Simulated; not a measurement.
The reference is SnO2 in the rutile structure (space group P4_2/mnm, No. 136; a = 4.828 Å, c = 3.238 Å). Axes: x, y, z lie along a, b, c of the conventional cell.

Calculations: Kohn–Sham DFT with the PBE functional, run with PAW and 420 eV plane waves, no SOC.

The change: the cell is stretched by 1.80 % along x with no lateral relaxation; the atoms relax in the strained cell.

Question: Predict the stress tensor and what it implies for the stiffness.

Answer: Stress of the strained cell less that of the base (GPa, compression positive):
```
  -3.62    0.00    0.00
   0.00   -2.30    0.00
   0.00    0.00   -2.18
```

Then −Δσ_ii/ε with ε = 0.0180 gives secant stiffness values (nonlinear terms included at this strain): C11 ≈ 201 GPa, C12 ≈ 128 GPa and C13 ≈ 121 GPa.

No phonon test of stability was made.
